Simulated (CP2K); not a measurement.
# Short convergence ladders for MgB2 (P6mm, 3 atoms in the cell)

```xyz
3
Lattice="3.1054 0.0000 0.0000 -1.5527 2.6894 0.0000 0.0000 0.0000 3.5376" Properties=species:S:1:pos:R:3 pbc="T T T"
Mg     0.0000     0.0000     0.0500
B      0.0000     1.7929     1.7688
B      1.5527     0.8965     1.7688
```

Base method: PBEsol, GPW, DZVP-MOLOPT-SR-GTH basis, GTH-PBE potentials (GTH_POTENTIALS) (CP2K).

Base settings: CUTOFF = 1000 Ry; REL_CUTOFF = 50 Ry; SMEAR/METHOD = FERMI_DIRAC; ELECTRONIC_TEMPERATURE = 1160.45 K; KPOINTS/SCHEME = MONKHORST-PACK 4 4 3; GAMMA_CENTERED = T; XC_FUNCTIONAL = PBE:PBESOL; Mg/BASIS_SET = DZVP-MOLOPT-SR-GTH; Mg/POTENTIAL = GTH-PBE-q10; B/BASIS_SET = DZVP-MOLOPT-SR-GTH.

Core times come from one kind of shared machine, to one figure; runs under 30 s give none.

**The setting basis**

Level: DFT PBEsol, GPW, GTH-PBE potentials. The potential file changes with the basis family: GTH_POTENTIALS for the MOLOPT-SR-GTH sets, POTENTIAL_UZH for the MOLOPT-PBE-GTH sets.

Moved along: Mg/BASIS_SET, B/BASIS_SET.

The second cell is the first with its lattice scaled by 0.98.

The mesh stays at the base's, so the ladder's end is converged at best in this setting alone.

The sets are ordered by size and need not be nested.

Only quantities that move along the ladder and can be compared are tabulated.

```tsv
basis (functions)	energy of the compressed cell less the first (meV/atom)	pressure (GPa)	largest difference of a force vector from the last step's (eV/Å)	core time / last (rough)
SZV-MOLOPT-SR-GTH (13)	-1.85	-4.78	0.054	–
DZVP-MOLOPT-PBE-GTH-q10; DZVP-MOLOPT-PBE-GTH-q3 (35)	7.96	-2.29	0.012	0.5
DZVP-MOLOPT-SR-GTH (35)	9.37	-1.89	0.012	0.4
TZVP-MOLOPT-PBE-GTH-q10; TZVP-MOLOPT-PBE-GTH-q3 (44)	4.93	-3.20	0.048	0.5
TZV2P-MOLOPT-PBE-GTH-q10; TZV2P-MOLOPT-PBE-GTH-q3 (76)	-1.91	-4.91	0.000	1
```

Coarsest basis (functions) that holds the pressure within 1 GPa: not settled: the last two steps still differ by 1.7 GPa, over half the tolerance, so the ladder does not show it.

Coarsest basis (functions) that holds the energy of the compressed cell less the first within 2 meV/atom: not settled: the last two steps still differ by 6.8 meV/atom, over half the tolerance, so the ladder does not show it.

Coarsest basis (functions) that holds the forces within 0.02 eV/Å: not settled: the last two steps still differ by 0.048 eV/Å, over half the tolerance, so the ladder does not show it.

**The setting rel cutoff**

The second cell is the first with its lattice scaled by 0.98.

The mesh stays at the base's, so the ladder's end is converged at best in this setting alone.

Only quantities that move along the ladder and can be compared are tabulated.

| REL_CUTOFF | free energy less the last step's (meV/atom) | energy of the compressed cell less the first (meV/atom) | pressure (GPa) | largest difference of a force vector from the last step's (eV/Å) | core time / last (rough) |
|---|---|---|---|---|---|
| 20 Ry | -2.27 | 10.28 | -1.59 | 0.092 | 0.5 |
| 30 Ry | -0.97 | 9.71 | -1.78 | 0.031 | 0.5 |
| 40 Ry | -0.02 | 9.38 | -1.89 | 0.000 | – |
| 50 Ry | 0.00 | 9.37 | -1.89 | 0.000 | 0.6 |
| 60 Ry | 0.00 | 9.37 | -1.89 | 0.000 | 0.6 |
| 80 Ry | 0.00 | 9.37 | -1.89 | 0.000 | 0.7 |
| 100 Ry | 0.00 | 9.37 | -1.89 | 0.000 | 1 |

Coarsest REL_CUTOFF that holds the pressure within 0.1 GPa of the last step, with all finer ones: 40 Ry; the step before is off by 0.11 GPa.

Coarsest REL_CUTOFF that holds the energy of the compressed cell less the first within 0.5 meV/atom of the last step, with all finer ones: 30 Ry; the step before is off by 0.91 meV/atom.

Coarsest REL_CUTOFF that holds the free energy within 0.5 meV/atom of the last step, with all finer ones: 40 Ry; the step before is off by 0.97 meV/atom.

The energy difference between the two cells stays within 1 meV/atom of the last step's from 20 Ry on, the total only from 30 Ry on: much of the error is common to both cells and cancels.

**The setting eps default**

The mesh stays at the base's, so the ladder's end is converged at best in this setting alone.

Only quantities that move along the ladder and can be compared are tabulated.

```tsv
EPS_DEFAULT	pressure (GPa)	core time / last (rough)
1e-07	-1.98	–
1e-08	-1.91	–
1e-10	-1.89	0.5
1e-12	-1.89	0.7
1e-14	-1.89	1
```

Coarsest EPS_DEFAULT that holds the pressure within 0.05 GPa of the last step, with all finer ones: 1e-08; the step before is off by 0.09 GPa.

On the base run: the starting cell has typed, rounded lattice constants, without a prior relaxation at this level. Its lattice was rescaled by up to half a per cent. One atom was moved a little off its site on purpose. Values carry the incompleteness of an atom-centred basis. The potentials were made for another functional than the one used. Without a gap this mesh is coarse (it stands for a supercell whose shortest vector is 11 Å).

Left out of this page: 1 run of the series unsound by tests on forces, stress, charge or solver warnings.
